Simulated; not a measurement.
# Short convergence ladders for ZnSnSb₂ (Pmm2, 4 atoms in the cell)

```yaml
crystal:
  lattice:
    - [4.49910, 0.00000, 0.00000]
    - [0.00000, 4.49910, 0.00000]
    - [0.00000, 0.00000, 6.29437]
  atoms:
    - { symbol: Zn, position: [0.00000, 0.00000, 0.00794] }
    - { symbol: Sn, position: [0.50000, 0.50000, 0.50000] }
    - { symbol: Sb, position: [0.00000, 0.50000, 0.22240] }
    - { symbol: Sb, position: [0.50000, 0.00000, 0.77760] }
```

Base method: LDA (PW92), default PAW files made with PBE (plane waves).

Base settings: basis.ecutwfc = 420 eV; kpoints.mp_grid.grid = 7 7 5; hamiltonian.xc = lda; hamiltonian.pseudopotentials = {kind: paw} (the program's default PAW files); scf.occupations.method = fermi_dirac; scf.occupations.width = 0.1 eV.

The count of work is k-points × plane waves × bands × iterations; it is no time. Core times come from one kind of shared machine, to one figure; runs under 30 s give none.

**The k-point mesh at a smearing width of 0.02 eV**

In this ladder: scf.occupations.width = 0.02 eV.

Only quantities that move along the ladder and can be compared are tabulated.

```csv
kpoints.mp_grid.grid,free energy less the last step's (meV/atom),pressure (GPa),largest difference of a force vector from the last step's (eV/Å),count of work / last,core time / last (rough)
3 3 2,62.90,-1.88,0.120,0.011,–
3 3 3,88.07,-2.02,0.089,0.013,–
4 4 3,23.77,-2.41,0.032,0.025,–
5 5 4,8.74,-2.51,0.017,0.037,–
6 6 4,1.56,-2.54,0.019,0.075,–
8 8 6,0.38,-2.59,0.006,0.16,0.2
12 12 9,-0.04,-2.58,0.000,0.43,0.5
17 17 13,0.00,-2.58,0.000,1.0,1
```

Coarsest kpoints.mp_grid.grid that holds the free energy within 2 meV/atom of the last step, with all finer ones: 6 6 4, at 0.075 of the last step's count of work; the step before is off by 8.7 meV/atom.

Coarsest kpoints.mp_grid.grid that holds the forces within 0.02 eV/Å of the last step, with all finer ones: 5 5 4, at 0.037 of the last step's count of work; the step before is off by 0.032 eV/Å.

Coarsest kpoints.mp_grid.grid that holds the pressure within 0.05 GPa of the last step, with all finer ones: 6 6 4, at 0.075 of the last step's count of work; the step before is off by 0.07 GPa.

**The width of Fermi-Dirac smearing**

In this ladder: kpoints.mp_grid.grid = 12 12 8.

Narrow widths need finer meshes than wide ones. The ladder above is settled at 12 12 9 even at 0.02 eV, so mesh noise should be small here.

Only quantities that move along the ladder and can be compared are tabulated; pressure and forces are left out.

| scf.occupations.width | free energy less the last step's (meV/atom) | energy extrapolated to zero width less the last step's (meV/atom) | core time / last (rough) |
|---|---|---|---|
| 1 eV | -630.59 | 146.67 | 1 |
| 0.5 eV | -101.74 | 38.64 | 1 |
| 0.3 eV | -23.12 | 10.26 | 1 |
| 0.2 eV | -6.43 | 2.81 | 1 |
| 0.1 eV | 0.00 | 0.00 | 1 |

Widest scf.occupations.width that holds the energy extrapolated to zero width within 2 meV/atom: not settled: the last two steps still differ by 2.8 meV/atom, over half the tolerance, so the ladder does not show it.

Widest scf.occupations.width that holds the free energy within 5 meV/atom: not settled: the last two steps still differ by 6.4 meV/atom, over half the tolerance, so the ladder does not show it.

On the base run: the starting cell comes from a database of computed structures (which also holds hypothetical and non-ambient phases and stackings), without a prior relaxation at this level. Its lattice was rescaled by up to half a per cent. One atom was moved a little off its site on purpose. The program's pressure includes its estimate of the finite-basis (Pulay) stress. The run gives no clean gap (levels at the Fermi energy touch, overlap or are partly filled at this smearing), which alone does not show that the compound is a metal.

Left out of this page: 2 runs of the series outside the window shown, repeating another row's setting, or not comparable.

Keys are those of the program.
